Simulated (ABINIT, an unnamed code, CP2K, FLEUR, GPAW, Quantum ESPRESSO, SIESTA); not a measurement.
## One structure in several programs: Hf (P1, 4 atoms in the cell)

Self-consistent single point.

```xyz
4
Lattice="3.1822 0.0000 0.0000 -1.5911 2.7558 0.0000 0.0000 0.0000 10.2386" Properties=species:S:1:pos:R:3 pbc="T T T"
Hf     0.0309     0.0064    -0.0765
Hf    -0.0013     0.0067     5.0934
Hf     0.0085     1.8470     2.6040
Hf     1.5530     0.8958     7.7371
```

All programs got the same cell, k-point mesh and kind of occupations (in the unnamed code's words: kpoints.mp_grid.grid = 7 7 2; scf.occupations.method = fermi_dirac; scf.occupations.width = 0.05 eV); potentials, basis and cutoffs are each program's usual ones.

| code | model | pressure (GPa) | largest force (eV/Å) | k-points | cutoff |
|---|---|---|---|---|---|
| CP2K | PBE, GPW, DZVP-MOLOPT-SR-GTH basis, GTH-PBE potentials (GTH_POTENTIALS) | 2.61 | 0.462 | 50 | grid 500 Ry |
| SIESTA | GGA PBE, numerical atomic orbitals TZP, PseudoDojo PBE standard norm-conserving potentials (rewritten from UPF to PSML) | 0.81 | 0.597 | 53 | grid 300 Ry |
| GPAW | PBE, GPAW PAW datasets PBE (gpaw-data 1.0.1) | 1.71 | 0.579 | 50 | 600 eV |
| unnamed code | PBE, PAW files | 1.34 | 0.562 | 50 | 420 eV |
| Quantum ESPRESSO | PBE, SSSP 1.1.2 efficiency (PBE) pseudopotentials | 1.46 | 0.570 | 50 | 60 Ry |
| FLEUR | PBE, all-electron FLAPW (FLEUR), scalar-relativistic valence | – | 0.578 | 50 | Kmax 3.8 1/bohr |
| ABINIT | PBE, norm-conserving pseudopotentials (PseudoDojo nc-sr-05 PBE standard) | 1.44 | 0.569 | 50 | 29 Ha |

Size of the force on each atom (eV/Å): Sizes of forces hide their directions.

| code | Hf1 | Hf2 | Hf3 | Hf4 |
|---|---|---|---|---|
| CP2K | 0.462 | 0.096 | 0.174 | 0.392 |
| SIESTA | 0.597 | 0.186 | 0.274 | 0.514 |
| GPAW | 0.579 | 0.173 | 0.259 | 0.499 |
| unnamed code | 0.562 | 0.168 | 0.251 | 0.485 |
| Quantum ESPRESSO | 0.570 | 0.170 | 0.255 | 0.491 |
| FLEUR | 0.578 | 0.177 | 0.261 | 0.500 |
| ABINIT | 0.569 | 0.169 | 0.254 | 0.491 |

A dash marks a value that a program does not give, or that is left out as unsure.

The spread over the programs that give each value: pressure within 1.80 GPa; largest force within 0.135 eV/Å.

The starting cell was generated: these elements placed on a structure prototype, without a prior relaxation; it need not be a known phase or ordering of this composition. Its atoms were displaced at random from the sites of space group no. 194. On the unnamed code's run: Spin-orbit coupling is off.

**Question.** Why do the programs differ, and what cannot be compared?

**Answer.** Differences of this kind can come from the potentials, where these differ, and from what each basis and cutoff leave unconverged. The valence holds different numbers of electrons (CP2K 48, SIESTA 48, GPAW 48, the unnamed code 104, Quantum ESPRESSO 48, FLEUR 104, ABINIT 48). The zero of total energies and Fermi levels follows the potentials and each program's conventions, so they are not compared here. CP2K and SIESTA use small atom-centred bases, whose incompleteness enters pressures, forces and empty levels differently from a plane-wave cutoff. FLEUR treats all electrons, but the usual bases taken here (sphere radii, linearisation, local orbitals, empty states) were not tested for convergence, so the values are no reference for the others. The unnamed code's pressure is given at a fixed set of plane waves, as the other plane-wave codes print theirs; with its correction for the finite basis it is 1.40 GPa. The programs reduce the same mesh by symmetry to different extents, which changes the work and not the result. In the pressure, CP2K (by 1.16) lies more than 1 GPa from the median of the plane-wave programs. In the force vectors, CP2K (by 0.108) lies more than 0.08 eV/Å from the median of the plane-wave programs.

Left out of this page: Elk (not drawn, or without a comparable value).

Keys are those of the unnamed code.
